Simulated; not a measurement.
Consider a (111) superlattice of 12 double layers of CdSe and 6 of CdTe (both in the zinc blende type), in-plane lattice that of CdTe; the cell holds Cd18Se12Te6 (CdSe held in this type, which need not be the stable form).

All values below come from PBE (plane waves to 420 eV, PAW). Scalar-relativistic, without spin–orbit coupling; with elements this heavy it can move edges by tenths of an eV. Its k-point mesh 6×6×1, Fermi–Dirac width 0.01 eV.

Question: Predict its period and gap.

Answer: 
* **period**: 63.64 Å
* **in-plane lattice vector**: 4.681 Å
* **strain of bulk CdSe held on this lattice, in plane and along the normal**: +6.84 %, then -5.11 %
* **PBE gap of the superlattice over the mesh and listed points off it**: 0.08 eV
* **size of the slope of the mean potential energy along the normal in CdSe**: 0.5 MV/cm × e
* **size of the slope of the mean potential energy along the normal in CdTe**: 0.9 MV/cm × e, in the opposite sense to that in CdSe
